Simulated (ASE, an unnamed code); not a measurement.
A thermal frame of CoSi2, cell Co32Si64, brought to this temperature after a much hotter stage [in the CHGNet run: it was liquid; mean temperature 2095 K (target 2000 K); density 4.31 g/cm³, volume +15 % from the start crystal's; mean pressure -0.6 GPa against a target of 0], from MD with the machine-learned potential CHGNet 0.3.0 in ASE at 2000 K. Level of theory: r2SCAN (plane waves, PAW; the unnamed code).

- plane-wave cutoff = 500 eV
- k-points = one point, (1/4, 1/4, 1/4)
- Fermi-Dirac width = 0.172 eV
- spin = not polarised; no spin-orbit coupling

A check of the k-sampling: on the last frame of the same run a denser mesh moved the PBE forces by 0.034 eV/Å rms, the static pressure by 0.00 GPa and the free energy by 0 meV/atom.

```
CELL_PARAMETERS angstrom
     11.23433     0.00000     0.00000
      0.00000    11.23433     0.00000
      0.00000     0.00000    11.23433
ATOMIC_POSITIONS crystal
  Co 0.96215 0.94751 0.18165
  Si 0.88517 0.52778 0.92068
  Si 0.15515 0.02771 0.09096
  Co 0.98515 0.49034 0.32458
  Si 0.11049 0.98294 0.36654
  Si 0.08530 0.38805 0.20087
  Co 0.28422 0.97661 0.21824
  Si 0.27381 0.21414 0.17254
  Si 0.16269 0.43243 0.93360
  Co 0.48003 0.09865 0.67219
  Si 0.48020 0.92021 0.73001
  Si 0.35983 0.71541 0.44785
  Co 0.81996 0.17406 0.30530
  Si 0.86606 0.12533 0.10752
  Si 0.19557 0.14302 0.92169
  Co 0.99619 0.28191 0.66469
  Si 0.26928 0.04823 0.59390
  Si 0.89490 0.42301 0.73740
  Co 0.43728 0.73621 0.03441
  Si 0.61164 0.15614 0.33260
  Si 0.38739 0.21879 0.88828
  Co 0.48326 0.28060 0.40963
  Si 0.60417 0.88399 0.91872
  Si 0.22091 0.29002 0.65988
  Co 0.08405 0.60456 0.03497
  Si 0.33985 0.19435 0.52848
  Si 0.15482 0.82325 0.53953
  Co 0.05970 0.96277 0.61567
  Si 0.02543 0.79977 0.01499
  Si 0.30969 0.78781 0.25525
  Co 0.26302 0.43858 0.13119
  Si 0.35010 0.75114 0.71732
  Si 0.76709 0.70225 0.26479
  Co 0.07000 0.62140 0.83342
  Si 0.35820 0.46954 0.41651
  Si 0.56296 0.82353 0.45453
  Co 0.42254 0.63361 0.26986
  Si 0.18700 0.46983 0.53680
  Si 0.27780 0.65871 0.89292
  Co 0.06241 0.63358 0.47553
  Si 0.27530 0.62088 0.10695
  Si 0.75713 0.25352 0.74866
  Co 0.09005 0.16722 0.49617
  Si 0.90826 0.75876 0.82869
  Si 0.43032 0.50693 0.63055
  Co 0.26330 0.31806 0.34966
  Si 0.27253 0.84780 0.02521
  Si 0.48975 0.44414 0.88010
  Co 0.10112 0.23912 0.05742
  Si 0.81114 0.38911 0.22721
  Si 0.92046 0.10679 0.60397
  Co 0.67632 0.24662 0.14179
  Si 0.41917 0.02540 0.07800
  Si 0.59712 0.00546 0.16943
  Co 0.14170 0.81971 0.19007
  Si 0.88925 0.39348 0.51882
  Si 0.94456 0.22160 0.91537
  Co 0.78991 0.10420 0.90642
  Si 0.79028 0.89139 0.23885
  Si 0.70711 0.32188 0.43590
  Co 0.37951 0.89791 0.53812
  Si 0.61286 0.19431 0.98152
  Si 0.65578 0.02540 0.73254
  Co 0.48329 0.03409 0.89326
  Si 0.57183 0.60277 0.40376
  Si 0.86908 0.59073 0.41913
  Co 0.81376 0.94249 0.61498
  Si 0.00381 0.61758 0.65076
  Si 0.07257 0.34605 0.43864
  Co 0.56672 0.44205 0.50218
  Si 0.80902 0.92553 0.02287
  Si 0.64475 0.65841 0.97670
  Co 0.46725 0.51489 0.04826
  Si 0.39174 0.96644 0.36397
  Si 0.63306 0.41704 0.73601
  Co 0.65170 0.79448 0.10917
  Si 0.79551 0.35399 0.98814
  Si 0.53118 0.04963 0.48202
  Co 0.84697 0.54736 0.11329
  Si 0.60725 0.59536 0.17425
  Si 0.96346 0.65578 0.19497
  Co 0.51295 0.70976 0.82065
  Si 0.00495 0.79702 0.36304
  Si 0.82093 0.00549 0.41152
  Co 0.72543 0.72482 0.52185
  Si 0.45629 0.34832 0.15860
  Si 0.48726 0.82981 0.21406
  Co 0.28269 0.46830 0.75390
  Si 0.53418 0.28696 0.59608
  Si 0.71241 0.55277 0.60416
  Co 0.81878 0.62301 0.73044
  Si 0.10050 0.11633 0.74243
  Si 0.91618 0.79603 0.54594
  Co 0.69516 0.13023 0.55711
  Si 0.93589 0.96299 0.78902
  Si 0.69094 0.77233 0.71826
```

**Question.** Give the forces on atoms 23, 34, 36, 41, 70, 72 (eV/Å), the static pressure (no kinetic part).

**Answer.** 
| atom | Fx Fy Fz |
|---|---|
| Si23 | -0.200 -1.468 0.666 |
| Co34 | -0.246 -0.362 -0.059 |
| Si36 | -0.249 -0.034 0.239 |
| Si41 | 0.370 1.180 0.406 |
| Co70 | -0.137 2.890 1.333 |
| Si72 | -0.725 -1.428 -1.319 |
static pressure (no kinetic part): -2.47 GPa
